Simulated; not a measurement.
**A computed series for MoTe2: response to strain**

Start from MoTe2 (space group P6_3/mmc, No. 194; a = 3.497 Å, c = 13.696 Å; layered, stacked along the Cartesian z axis). Axes: x lies along a and z along c of the hexagonal cell.

Strains are applied to the cell and any free atomic positions relax.

All numbers come from PBE-D3(BJ), PAW, 420 eV (no spin-orbit coupling).

Notes on the quantities. pressure: mean of the normal stresses, compression positive; energy relative to the base: free energy F.

```
variant                         shortest interatomic distance   pressure  energy relative to the base
------------------------------  -----------------------------  ---------  ---------------------------
base                                                  2.716 Å   0.0 kbar                   0 meV/atom
uniaxial strain ε_xx = −3.00 %                            [?]        [?]                          [?]
uniaxial strain ε_xx = −2.40 %                        2.704 Å  15.7 kbar                +6.3 meV/atom
uniaxial strain ε_xx = −1.80 %                        2.707 Å  11.5 kbar                +3.5 meV/atom
uniaxial strain ε_xx = −1.20 %                        2.710 Å   7.5 kbar                +1.5 meV/atom
uniaxial strain ε_xx = −0.60 %                        2.713 Å   3.6 kbar                +0.4 meV/atom
```

### Question
What belongs in the blanks?

### Answer

- uniaxial strain ε_xx = −3.00 %, shortest interatomic distance: 2.701 Å
- uniaxial strain ε_xx = −3.00 %, pressure: 20.0 kbar
- uniaxial strain ε_xx = −3.00 %, energy relative to the base: +10 meV/atom

No phonon test of stability was made. The D3 term's C6 switches between coordination references near this geometry, which can add small steps to energies.
